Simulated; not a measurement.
# Ce, response to strain

Base system: Ce in the fcc (Cu type) structure (space group Fm-3m, No. 225; a = 4.7508 Å; relaxed with 0.1 eV smearing). Axes: x, y, z lie along the cube axes.

Strains are applied to the cell and any free atomic positions relax; under biaxial strain the out-of-plane vector relaxes too.

Levels (PAW, earlier PAW set): PBE (420 eV, without spin-orbit coupling); PBEsol (420 eV, no SOC).

The base cell above is that of PBE; each level relaxes its own structures.

Notes on the quantities. energy relative to the base: free energy F.

```csv
case,"energy relative to the base, PBE","energy relative to the base, PBEsol"
"biaxial strain −0.62 %, plane normal [001], relaxed out of plane",+0.4 meV/atom,+0.4 meV/atom
"biaxial strain +2.05 %, plane normal [001], relaxed out of plane",+4.5 meV/atom,+4.7 meV/atom
"biaxial strain −3.67 %, plane normal [111], relaxed out of plane",+25 meV/atom,+29 meV/atom
"biaxial strain −1.62 %, plane normal [111], relaxed out of plane",+4.7 meV/atom,+5.4 meV/atom
isotropic strain −4.66 %,+68 meV/atom,+83 meV/atom
isotropic strain −1.95 %,+11 meV/atom,+13 meV/atom
isotropic strain −0.61 %,+1.0 meV/atom,+1.2 meV/atom
isotropic strain +0.86 %,+1.9 meV/atom,+2.3 meV/atom
uniaxial strain ε_yy = +1.17 %,+0.6 meV/atom,+0.7 meV/atom
uniaxial strain ε_yy = +5.59 %,+13 meV/atom,+14 meV/atom
"strain tensor (xx, yy, zz, yz, xz, xy) = (+0.01, +1.29, +0.99, −0.44, +1.33, −0.18) %",+4.8 meV/atom,+5.4 meV/atom
tensor shear ε_yz = +3.89 %,+24 meV/atom,+27 meV/atom
```

The two levels differ by at most about 15 meV/atom. Near ties aside, they put the cases in the same order.

The 4f electrons are in the valence with no U and their state was not checked, so volumes and moments can be off. Whether these cells are dynamically stable was not tested. Seeded moments were not kept for the base. The final runs are not spin-polarised.
